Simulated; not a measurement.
Base system: YN in the rock salt structure (space group Fm-3m, No. 225; a = 4.8562 Å). Axes: x, y, z lie along the cube axes.

Method: PBEsol, PAW, cutoff 420 eV, spin-orbit coupling left out.

A first run, uniaxial strain ε_yy = +0.80 %, gives secant values C11 ≈ 330 GPa and C12 ≈ 82 GPa from its stress. A second run applies isotropic strain +0.99 %.

Q: What does linear elasticity predict for the bulk modulus −ΔP/(ΔV/V₀) in the second run, and what does the run give?

A: Linear elasticity: (C11 + 2 C12)/3 = 160 GPa. The run gives 160 GPa; any difference comes from nonlinear terms at these strains and numerical noise.

Whether these cells are dynamically stable was not tested.
